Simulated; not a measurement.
## Pressure series in ZnF2

Take ZnF$_{2}$ in the rutile structure (space group P4_2/mnm, No. 136) as the base.

```yaml
crystal:
  lattice:
    - [4.80114, 0.00000, 0.00000]
    - [0.00000, 4.80114, 0.00000]
    - [0.00000, 0.00000, 3.17490]
  atoms:
    - { symbol: Zn, position: [0.00000, 0.00000, 0.00000] }
    - { symbol: Zn, position: [0.50000, 0.50000, 0.50000] }
    - { symbol: F, position: [0.30440, 0.30440, 0.00000] }
    - { symbol: F, position: [0.80440, 0.19560, 0.50000] }
    - { symbol: F, position: [0.19560, 0.80440, 0.50000] }
    - { symbol: F, position: [0.69560, 0.69560, 0.00000] }
```

Cell and atoms are relaxed at each pressure.

The values are results of PBE/PAW, no SOC, not measurements.

```tsv
P (GPa)	V (Å³/atom)
-1.99	12.481
-0.99	12.332
0.89	12.085
2.09	11.944
4.49	11.691
9.00	11.287
14.99	10.850
22.49	10.406
29.99	10.039
```

A third-order Birch–Murnaghan fit to these points gives V₀ = 12.20 Å³/atom, B₀ = 96 GPa and B₀′ = 4.8. At pressure 30 GPa the volume is 82.3 % of V₀.

Load acts through the strain it causes; cell and atoms are relaxed under it. Stability against distortions was not tested. No other phases were tried under pressure.
